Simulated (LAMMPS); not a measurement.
Size series of Si (diamond structure), shape film, axis or normal [111], heated in steps at 2.5e+12 K/s, fast enough to overshoot. The films are periodic in plane with nearly the same lateral cell, so more atoms means a thicker film: nominally 12, 20 and 30 Å from the first row to the last.

Level of theory: classical MD, pair style tersoff, file SiC_Erhart-Albe.tersoff (LAMMPS).

```tsv
atoms	melting temperature
384	about 2510 K (steps of 51 K)
768	about 2760 K (steps of 51 K)
1152	about 2810 K (steps of 51 K)
```
